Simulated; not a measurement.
Ag on the Hf site in monoclinic HfO2: one set of geometries, relaxed with PBE, evaluated (PAW, plane waves to 420 eV, 500 eV under r2SCAN) with PBE, r2SCAN.

Set-up: 96-site cell; 2×2×2 shifted k-points; start: the Hf site; charged states image-corrected; no spin–orbit coupling; corrections reach 1.2 eV, so highly charged states may be off by several tenths; flagged in the runs: a host whose relaxation on this sampling wasn't shown to rest, a strain field that reaches the edge of the cell.

| quantity | PBE | r2SCAN |
|---|---|---|
| host gap (eV) | 4.04 | 4.54 |
| ε(0/−1) above the VBM (eV) | 0.13 | 0.33 |
| ε(−1/−2) above the VBM (eV) | 1.36 | 1.44 |
| ε(−2/−3) above the VBM (eV) | 1.95 | 2.19 |
| neutral formation energy against fcc Ag, hcp Hf (eV) | 12.59 | 13.38 |
| largest moment on one atom at charge 0 (μB) | 0.46 | 0.56 |
| largest moment on one atom at charge −2 (μB) | 0.42 | 0.46 |

PBE narrows the gap by 0.50 eV against r2SCAN, the highest level run, and puts the levels shown 0.17 eV lower above the valence-band maximum on average (from the rounded values).

The program is an electronic-structure code.
